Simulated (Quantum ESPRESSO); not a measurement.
Output of a Quantum ESPRESSO run (abridged):

```
     file Al.pbe-n-kjpaw_psl.1.0.0.UPF: wavefunction(s)  3S 3P renormalized
     G-vector sticks info
     --------------------
     sticks:   dense  smooth     PW     G-vecs:    dense   smooth      PW
     Sum        1791     891    261               116383    41103    6569

     bravais-lattice index     =            8
     lattice parameter (alat)  =       7.3917  a.u.
     unit-cell volume          =     861.0846 (a.u.)^3
     number of atoms/cell      =            8
     number of atomic types    =            2
     number of electrons       =        51.00
     number of Kohn-Sham states=           31
     kinetic-energy cutoff     =      50.0000  Ry
     charge density cutoff     =     400.0000  Ry
     scf convergence threshold =      1.0E-09
     mixing beta               =       0.7000
     number of iterations used =            8  plain     mixing
     Exchange-correlation= PBESOL
                           (   1   4  10   8   0   0   0)

     crystal axes: (cart. coord. in units of alat)
               a(1) = (   1.000000   0.000000   0.000000 )
               a(2) = (   0.000000   1.028949   0.000000 )
               a(3) = (   0.000000   0.000000   2.072102 )

     reciprocal axes: (cart. coord. in units 2 pi/alat)
               b(1) = (  1.000000  0.000000  0.000000 )
               b(2) = (  0.000000  0.971866  0.000000 )
               b(3) = (  0.000000  0.000000  0.482602 )

     ./ti_pbe_v1.4.uspp.F.UPF
     Pseudo is Ultrasoft + core correction, Zval = 12.0
     Using radial grid of  851 points,  6 beta functions with:
     Q(r) pseudized with  6 coefficients,  rinner =    1.000   1.000   1.000
                                                       1.000   1.000

     ./Al.pbe-n-kjpaw_psl.1.0.0.UPF
     Pseudo is Projector augmented-wave + core cor, Zval =  3.0
     Shape of augmentation charge: PSQ
     Using radial grid of 1135 points,  6 beta functions with:
     Q(r) pseudized with 0 coefficients

     atomic species   valence    mass     pseudopotential
     Ti               12.00    47.86700     Ti( 1.00)
     Al                3.00    26.98150     Al( 1.00)

      8 Sym. Ops., with inversion, found

   Cartesian axes

     site n.     atom                  positions (alat units)
         1        Ti     tau(   1) = (   0.0000000   0.5144745   0.5492520  )
         2        Ti     tau(   2) = (   0.0000000   0.5144745   1.5228497  )
         3        Ti     tau(   3) = (   0.5000000   0.5144745   0.0000000  )
         4        Al     tau(   4) = (   0.0000000   0.0000000   0.0000000  )
         5        Al     tau(   5) = (   0.0000000   0.0000000   1.0360509  )
         6        Al     tau(   6) = (   0.5000000   0.5144745   1.0360509  )
         7        Al     tau(   7) = (   0.5000000   0.0000000   0.5019252  )
         8        Al     tau(   8) = (   0.5000000   0.0000000   1.5701765  )

     number of k points=    32  Fermi-Dirac smearing, width (Ry)=  0.0073
                       cart. coord. in units 2pi/alat
        k(    1) = (   0.0000000   0.0000000   0.0000000), wk =   0.0185185
        k(    2) = (   0.0000000   0.0000000   0.1608673), wk =   0.0370370
        k(    3) = (   0.0000000   0.1619776   0.0000000), wk =   0.0370370
   [... 29 lines left out ...]

     Dense  grid:   116383 G-vectors     FFT dimensions: (  48,  50, 100)

     Smooth grid:    41103 G-vectors     FFT dimensions: (  36,  36,  72)

     Initial potential from superposition of free atoms

     starting charge      47.9884, renormalised to      51.0000

     negative rho (up, down):  3.446E-03 0.000E+00

     Self-consistent Calculation

     iteration #  1     ecut=    50.00 Ry     beta= 0.70
     Davidson diagonalization with overlap
     ethr =  1.00E-02,  avg # of iterations =  3.2

     negative rho (up, down):  3.366E-03 0.000E+00

     total energy              =    -549.14806202 Ry
     estimated scf accuracy    <       1.72412517 Ry

     iteration #  2     ecut=    50.00 Ry     beta= 0.70
     Davidson diagonalization with overlap
     ethr =  3.38E-03,  avg # of iterations =  8.1

     negative rho (up, down):  2.470E-03 0.000E+00

     total energy              =    -546.18321582 Ry
     estimated scf accuracy    <      40.44530207 Ry

     iteration #  3     ecut=    50.00 Ry     beta= 0.70
     Davidson diagonalization with overlap
     ethr =  3.38E-03,  avg # of iterations =  9.1

     negative rho (up, down):  2.209E-03 0.000E+00

     total energy              =    -549.93643148 Ry
     estimated scf accuracy    <       2.44593779 Ry

   [... 13 blocks of this kind left out ...]

     iteration # 17     ecut=    50.00 Ry     beta= 0.70
     Davidson diagonalization with overlap
     c_bands:  1 eigenvalues not converged
     ethr =  1.66E-11,  avg # of iterations =  6.8

     negative rho (up, down):  2.301E-03 0.000E+00

     total energy              =    -550.18733328 Ry
     estimated scf accuracy    <          2.2E-09 Ry

     iteration # 18     ecut=    50.00 Ry     beta= 0.70
     Davidson diagonalization with overlap
     ethr =  4.22E-12,  avg # of iterations =  2.0

     negative rho (up, down):  2.301E-03 0.000E+00

     End of self-consistent calculation

          k = 0.0000 0.0000 0.0000 (  5139 PWs)   bands (ev):

   -46.1459 -46.1396 -45.9823 -22.5383 -22.5296 -22.4844 -22.4673 -22.4407
   -22.4181 -22.4034 -22.2124 -22.1647   0.5042   2.8805   3.1629   7.4147
     8.1027   8.4107   8.6280   8.7805   9.3413   9.3876   9.7022   9.8109
     9.8601  10.1221  10.5290  11.1149  11.1846  11.1962  11.6217

          k = 0.0000 0.0000 0.1609 (  5134 PWs)   bands (ev):

   -46.1453 -46.1401 -45.9822 -22.5375 -22.5305 -22.4944 -22.4666 -22.4283
   -22.4190 -22.4034 -22.2122 -22.1670   0.6729   1.8986   4.6057   6.3817
     8.1744   8.4105   8.7328   8.7594   8.8073   9.6897   9.8004   9.8097
     9.9290  10.1399  10.5804  11.0701  11.0845  11.2606  11.4423

   [... 30 blocks of this kind left out ...]

     the Fermi energy is    10.4091 ev

!    total energy              =    -550.18733328 Ry
     estimated scf accuracy    <          6.8E-10 Ry
     smearing contrib. (-TS)   =      -0.01216578 Ry
     internal energy E=F+TS    =    -550.17516750 Ry

     The total energy is F=E-TS. E is the sum of the following terms:
     one-electron contribution =    -188.02861424 Ry
     hartree contribution      =     111.56749179 Ry
     xc contribution           =     -66.68622149 Ry
     ewald contribution        =    -238.24921483 Ry
     one-center paw contrib.   =    -168.77860872 Ry

     convergence has been achieved in  18 iterations

     negative rho (up, down):  2.301E-03 0.000E+00

     Forces acting on atoms (cartesian axes, Ry/au):

     atom    1 type  1   force =     0.00000000    0.00000000   -0.00183830
     atom    2 type  1   force =     0.00000000    0.00000000    0.00183830
     atom    3 type  1   force =     0.00000000    0.00000000    0.00000000
     atom    4 type  2   force =     0.00000000    0.00000000    0.00000000
     atom    5 type  2   force =     0.00000000    0.00000000    0.00000000
     atom    6 type  2   force =     0.00000000    0.00000000    0.00000000
     atom    7 type  2   force =     0.00000000    0.00000000   -0.00188759
     atom    8 type  2   force =     0.00000000    0.00000000    0.00188759

     Total force =     0.003726     Total SCF correction =     0.000057

     negative rho (up, down):  2.301E-03 0.000E+00
          total   stress  (Ry/bohr**3)                   (kbar)     P=      -19.61
  -0.00011778   0.00000000   0.00000000          -17.33        0.00        0.00
   0.00000000  -0.00014654   0.00000000            0.00      -21.56        0.00
   0.00000000   0.00000000  -0.00013568            0.00        0.00      -19.96

   JOB DONE.
```

### Question
What input produced this log?

### Answer
Other spellings and defaults could give the same log, and not every line can be read from it. The input that was run (DFT, PBEsol, plane waves, SSSP 1.1.2 efficiency (PBE) pseudopotentials):

```fortran
&control
   calculation = 'scf'
   prefix = 'Ti3Al5'
   outdir = './out'
   pseudo_dir = './'
   tprnfor = .true.
   tstress = .true.
/
&system
   ibrav = 8
   celldm(1) = 7.3917449947
   celldm(2) = 1.028948933963
   celldm(3) = 2.072101725585
   nat = 8
   ntyp = 2
   ecutwfc = 50
   ecutrho = 400
   occupations = 'smearing'
   smearing = 'fermi-dirac'
   degauss = 0.0073499
   input_dft = 'pbesol'
/
&electrons
   conv_thr = 1.0d-9
/
ATOMIC_SPECIES
Ti    47.8670  ti_pbe_v1.4.uspp.F.UPF
Al    26.9815  Al.pbe-n-kjpaw_psl.1.0.0.UPF
ATOMIC_POSITIONS crystal
Ti    0.0000000000    0.5000000000    0.2650700000
Ti    0.0000000000    0.5000000000    0.7349300000
Ti    0.5000000000    0.5000000000    0.0000000000
Al    0.0000000000    0.0000000000    0.0000000000
Al    0.0000000000    0.0000000000    0.5000000000
Al    0.5000000000    0.5000000000    0.5000000000
Al    0.5000000000    0.0000000000    0.2422300000
Al    0.5000000000    0.0000000000    0.7577700000
K_POINTS automatic
6 6 3  0 0 0
```

The starting cell comes from a database of computed structures (which also holds hypothetical and non-ambient phases and stackings), without a prior relaxation at this level. Its lattice was rescaled by a random factor within 2.5 % of one. Spin polarisation is off.
